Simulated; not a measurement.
Take CdGeAs2 in the chalcopyrite structure (space group I-42d, No. 122) as the base.

```
CdGeAs2
1.0
   -2.97099     2.97099     5.65597
    2.97099    -2.97099     5.65597
    2.97099     2.97099    -5.65597
Cd Ge As
2 2 4
Direct
  0.00000   0.00000   0.00000
  0.75000   0.25000   0.50000
  0.50000   0.50000   0.00000
  0.25000   0.75000   0.50000
  0.87500   0.84974   0.47474
  0.15026   0.62500   0.02526
  0.37500   0.40026   0.52526
  0.59974   0.12500   0.97474
```

Cartesian axes are those of the cell as printed.

The values are results of PBEsol (plane waves to 420 eV, PAW, no spin-orbit coupling), not measurements.

Now apply this change: uniaxial strain ε_zz = +3.00 %, all other strain components held at zero; the atoms relax in the strained cell.

Q: Predict the stress tensor and what it implies for the stiffness.

A: Stress of the strained cell less that of the base (GPa, compression positive):
```
  -1.31    0.00    0.00
   0.00   -1.31    0.00
   0.00    0.00   -2.31
```

Then −Δσ_ii/ε with ε = 0.0300 gives secant stiffness values (nonlinear terms included at this strain): C33 ≈ 77 GPa, C13 ≈ 44 GPa and C23 ≈ 44 GPa.

As a check, the harmonic strain energy −½ V₀ Δσ:ε is 5.4 meV/atom; the computed energy rise is 5.5 meV/atom.

Stability against distortions was not tested.

The program is a first-principles code.
